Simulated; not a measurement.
AlP under load (space group F-43m), PBEsol, rigid bands run with an electronic-structure code. Condition of this run: hydrostatic pressure 5 GPa (the target of the relaxation). Band gap 1.35 eV, N_c = 1.60e19 cm⁻³ and N_v = 1.00e20 cm⁻³ at 300 K, conductivity masses of 0.321 mₑ (electrons) and 0.589 mₑ (holes). Take k_BT = 0.02585 eV.

Q: What built-in voltage has an abrupt junction with N_A = 1e16 and N_D = 1e18 cm⁻³, all dopants ionised?

A: V_bi = E_g/e − (k_BT/e) ln(N_c N_v/(N_A N_D)) = 1.35 − 0.02585 × 11.98 = 1.04 V, for the computed gap.

Q: A film of it is 3 nm thick. Estimate the confinement energies in an infinite well.

A: ħ²π²/(2m t²) = 0.376 eV·nm²/(m/mₑ × t²) gives 130 meV for electrons and 70.9 meV for holes, so the gap would widen to about 1.55 eV. Finite barriers and nonparabolic bands lower this, and with several valleys or bands the heaviest mass along the normal sets the lowest level, not this average.

Q: Find the intrinsic carrier density and the intrinsic Fermi level.

A: n_i = √(N_c N_v) exp(−E_g/2k_BT) = 4.00e19 × exp(−26.11) = 1.8e8 cm⁻³. The level lies (k_BT/2) ln(N_v/N_c) = 24 meV from mid-gap (positive towards the conduction band). Each 0.1 eV added to the gap lowers n_i by a factor of 6.9.

Rigid bands with the computed gap; masses take one relaxation time for all states. Spin-orbit coupling is left out; where it splits the top of the valence band, N_v and the p-type Seebeck coefficient come out somewhat high without it.
